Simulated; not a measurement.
Consider this model of amorphous C₅₂W₆.

```
W3C26
1.0
    8.80674     0.00000     0.00000
    0.00000     8.80674     0.00000
    0.00000     0.00000     8.80674
C W
52 6
Direct
  0.47787   0.69356   0.62754
  0.61918   0.08116   0.87240
  0.84133   0.85293   0.40124
  0.45495   0.43185   0.75943
  0.60384   0.24937   0.92357
  0.05329   0.16744   0.25617
  0.59537   0.35557   0.79416
  0.77309   0.56553   0.40394
  0.47814   0.25724   0.03326
  0.07562   0.65354   0.21344
  0.38769   0.81492   0.03481
  0.97287   0.83394   0.49800
  0.62269   0.71557   0.70865
  0.40772   0.55566   0.66413
  0.61958   0.16165   0.27262
  0.32451   0.38909   0.84167
  0.05904   0.36078   0.00604
  0.72497   0.60067   0.67417
  0.48757   0.20209   0.18167
  0.19807   0.30072   0.06670
  0.34634   0.86991   0.90253
  0.91274   0.22642   0.63002
  0.78309   0.12822   0.25274
  0.01627   0.04014   0.34188
  0.74927   0.63153   0.04879
  0.20071   0.21787   0.20780
  0.65172   0.75243   0.10092
  0.34805   0.18691   0.27147
  0.15815   0.06935   0.57495
  0.71601   0.49836   0.54303
  0.45896   0.78950   0.30832
  0.60979   0.76519   0.25921
  0.74546   0.72979   0.35766
  0.57062   0.09736   0.71561
  0.04290   0.15696   0.62445
  0.35792   0.91659   0.75873
  0.24369   0.56952   0.67318
  0.34517   0.78151   0.18687
  0.42133   0.04550   0.68094
  0.90733   0.22281   0.19174
  0.33449   0.31267   0.98158
  0.20041   0.72430   0.21397
  0.32258   0.09784   0.55759
  0.56432   0.15226   0.42444
  0.04997   0.44731   0.86476
  0.01735   0.70778   0.58484
  0.19184   0.46905   0.79055
  0.39881   0.14606   0.42203
  0.17790   0.69372   0.59804
  0.91010   0.32527   0.06666
  0.08745   0.95041   0.46096
  0.85756   0.00538   0.33021
  0.69528   0.26439   0.58606
  0.78369   0.45029   0.90915
  0.59254   0.85441   0.90614
  0.33702   0.85539   0.51518
  0.93651   0.49534   0.65316
  0.88681   0.53403   0.20961
```

Level of theory: PBE, scalar-relativistic without spin-orbit coupling (plane waves to 420 eV, PAW). Pressure and levels of the neutral cell, at a geometry relaxed on one k-point: a 2×2×2 Γ-centred mesh; Fermi-Dirac width 0.05 eV; no spin polarisation.

It comes from a melt-quench run on a machine-learned potential (CHGNet), relaxed afterwards by DFT. The hot cell was let widen where its pressure passed 15 GPa and was brought back towards the set density. It is the lowest in DFT energy of 2 quenches. It is a model cell: composition and starting density were chosen by hand, and all elements were melted together. No dispersion term was used. Its density started from a set value of 4.20 and ended at 4.20 g/cm³. The quench (nominally 660 K/ps over its main leg) was far faster than any real one, so the model tends to hold more defects than a real film. Values belong to this one cell and scatter from quench to quench. The volume was held where the preparation left it.

Problem. Give the pressure and the spacing of the highest filled and lowest empty levels.

Solution. 
```json
{
  "Pressure on a 2×2×2 Γ-centred mesh": "-3.08 GPa",
  "Largest single components of force and stress on that mesh (the relaxation ran on one k-point at (1/4, 1/4, 1/4))": "0.36 eV/Å and 4.6 GPa",
  "Gap on a 2×2×2 Γ-centred mesh (PBE)": "within the smearing (under twice its width)"
}
```

The levels at the Fermi energy are partly filled. A closed spacing in one fast-quenched cell at PBE doesn't show the material to be a metal.

Neighbours within C-C 1.72 Å, C-W 2.86 Å, W-W 3.58 Å count as bonded.

A PBE run on the single k-point (1/4, 1/4, 1/4), where a gap of 0.26 eV stays open, started with 1 μB on atoms that lack a bond or may hold spare charge and lost its moments; other starts weren't tried.
